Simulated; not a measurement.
Start from Mg$_{2}$Si (space group Fm-3m, No. 225; a = 6.3261 Å). Axes: x, y, z lie along the cube axes.

It is then changed as follows: uniaxial stress, 5 GPa tension along x, with the cell and atoms free to relax against it.

Levels (PAW): PBEsol (420 eV, no SOC); r2SCAN (500 eV, no spin-orbit coupling).

The geometry is relaxed with PBEsol.

- PBEsol gap character: absent
- PBEsol band gap: zero
- PBEsol pressure: -1.7 GPa

Task: What does r2SCAN give at this geometry for the electron mass, gap character, band gap and pressure?

Result: The electron mass comes out as 0.21 mₑ along x, 0.53 mₑ along y, 0.19 mₑ along z (at X); the gap character becomes indirect, Γ → X (PBEsol: absent); the band gap changes from zero to 0.31 eV; the pressure rises by 0.23 GPa (-1.7 GPa → -1.4 GPa).

Single points use the geometry relaxed with PBEsol. Their cutoffs differ, which shifts pressures a little. Load acts through the strain it causes; cell and atoms are relaxed under it. Masses are band curvatures over ±0.01 Å⁻¹ around the edge. Stability under load was not tested beyond the relaxation. The final runs are not spin-polarised. A zero or small gap of Mg2Si can be the functional's error rather than a property of the material. k-point labels follow each cell's own Brillouin zone.
